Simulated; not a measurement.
Energy of CsCl-type SrO (model structure) less that of rock-salt SrO, by level of theory

No measured value is used here.

```csv
level (code),value (meV/atom)
LDA,347
PBE,[?]
PBE-D4,394
r²SCAN,381
PBE0,406
```

Question: What belongs in the gaps?

Answer: 
- PBE, value (meV/atom): 413

Values are at the level's own relaxed cell; PBE0 at the r²SCAN cell. The program's density-functional and Hartree–Fock values are scalar-relativistic unless marked +SOC, with PAW data made under PBE.

A model structure was made by putting elements into a prototype or built by hand; it is no filed structure, need not be a known phase, and can be a saddle point held by its symmetry.
